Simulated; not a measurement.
Start of a relaxation of rock-salt TaN (1 1 1) on wurtzite GaN (1 0 0) (film strained to the substrate, faces as cut), prepared with a machine-learned potential:

```
CELL_PARAMETERS angstrom
      5.24310     0.00000     0.04499
      0.00000     3.21848    -0.00121
     -0.20676    -1.61929    26.40170
ATOMIC_POSITIONS crystal
  Ga 0.52865 0.24813 0.03657
  Ga 0.03350 0.29277 0.11150
  N  0.91352 0.24882 0.04299
  N  0.40872 0.29419 0.11239
  Ga 0.53282 0.81153 0.14645
  Ga 0.03246 0.84838 0.21743
  N  0.91002 0.81139 0.14755
  N  0.40784 0.84870 0.21722
  Ga 0.53098 0.36634 0.25221
  Ga 0.02826 0.40197 0.32244
  N  0.90644 0.36603 0.25222
  N  0.40377 0.40216 0.32264
  Ga 0.52769 0.91964 0.35710
  Ga 0.02830 0.95511 0.42765
  N  0.90309 0.91984 0.35769
  N  0.40301 0.95432 0.42737
  Ga 0.52416 0.47190 0.46288
  Ga 0.03221 0.51045 0.53254
  N  0.90056 0.47283 0.46177
  N  0.40056 0.49900 0.53218
  N  0.64290 0.02884 0.62679
  N  0.12578 0.53427 0.63897
  N  0.27485 0.07920 0.72750
  N  0.79196 0.57666 0.72478
  N  0.95237 0.12750 0.82046
  N  0.47346 0.62445 0.81948
  N  0.64810 0.17684 0.91551
  N  0.12518 0.67849 0.91730
  Ta 0.45639 0.51932 0.60515
  Ta 0.96190 0.05506 0.67871
  Ta 0.14126 0.60183 0.77477
  Ta 0.61473 0.09429 0.76617
  Ta 0.80036 0.65134 0.86661
  Ta 0.29839 0.15293 0.86913
  Ta 0.46450 0.70097 0.95861
  Ta 0.97476 0.20601 0.96938
```

The numbers are results of PBE (plane waves to 420 eV, PAW), not measurements. Scalar-relativistic, without spin–orbit coupling; the runs are not spin-polarised. Its k-point mesh 6×10×1, Fermi–Dirac width 0.05 eV.

Held fixed: cell quantities a, b, gamma; free forces relaxed under 0.04 eV/Å.

Problem. What does it relax into, and how much energy is released?

Solution. The energy falls by 0.798 eV, and the end has space group P1.

```
CELL_PARAMETERS angstrom
      5.24278     0.00001     0.07289
     -0.00001     3.21848    -0.00037
     -0.06637    -1.61239    26.41160
ATOMIC_POSITIONS crystal
  Ga 0.51578 0.24861 0.03973
  Ga 0.03838 0.28540 0.11293
  N  0.92459 0.25111 0.04475
  N  0.41552 0.28437 0.11092
  Ga 0.53976 0.80225 0.14653
  Ga 0.03408 0.83810 0.21797
  N  0.91480 0.80287 0.14773
  N  0.41100 0.83749 0.21678
  Ga 0.53206 0.35549 0.25265
  Ga 0.02743 0.39085 0.32312
  N  0.90862 0.35549 0.25262
  N  0.40426 0.39069 0.32283
  Ga 0.52525 0.90865 0.35860
  Ga 0.02137 0.94356 0.42817
  N  0.90176 0.90820 0.35768
  N  0.39679 0.94390 0.42883
  Ga 0.51719 0.46197 0.46475
  Ga 0.00335 0.49610 0.53461
  N  0.89233 0.46067 0.46216
  N  0.38282 0.49625 0.53375
  N  0.67880 0.04037 0.62384
  N  0.15762 0.54752 0.63849
  N  0.28690 0.09310 0.72944
  N  0.79409 0.58821 0.72023
  N  0.94249 0.13879 0.81845
  N  0.46565 0.63800 0.81963
  N  0.63514 0.18514 0.91209
  N  0.10987 0.68809 0.91901
  Ta 0.49064 0.52990 0.60278
  Ta 0.98369 0.06708 0.67621
  Ta 0.12369 0.61543 0.77314
  Ta 0.63341 0.10942 0.76357
  Ta 0.81479 0.66425 0.86812
  Ta 0.28105 0.16180 0.86738
  Ta 0.45685 0.70616 0.95546
  Ta 0.94158 0.21621 0.97516
```
